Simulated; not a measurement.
B on the Si site + O vacancy (B_Si+V_O) in metastable alpha cristobalite (start: the Si site; O 1.62 Å away; 96-site cell, 2×2×2 shifted sampling). Computed with PBE, PAW (plane waves to 420 eV). Total energies of the localised charge states, counted from that of charge +1, and their image corrections (point charge with alignment); the host's valence-band maximum lies at 0.895 eV on the cells' energy zero and its gap is 5.51 eV.

```
charge         moment (μB)  E − E(first) (eV)  correction (eV)
------  ------------------  -----------------  ---------------
+1      not spin-polarised              0.000            0.217
0                      1.0              3.413            0.000
```

Task: Derive the transition levels above the valence-band maximum and say which of them are thermodynamic.

Result: A level is the Fermi energy at which two charges have equal formation energy: ε(q/q′) = [E(q′) + corr(q′) − E(q) − corr(q)] / (q − q′) − E_VBM.
ε(+1/0) = [(3.413 + 0.000) − (0.000 + 0.217)] / 1 − 0.895 = 2.30 eV
Thermodynamic levels at least 0.1 eV inside the gap: (+1/0) at 2.30 eV. They hold to tenths of an eV in this cell. Charges with a result: +1, 0. Others weren't obtained, and one of them could lie lower, also by skipping a charge. The geometries come from one start. Flagged in the runs: a host whose relaxation on this sampling wasn't shown to rest, a strain field that reaches the edge of the cell.
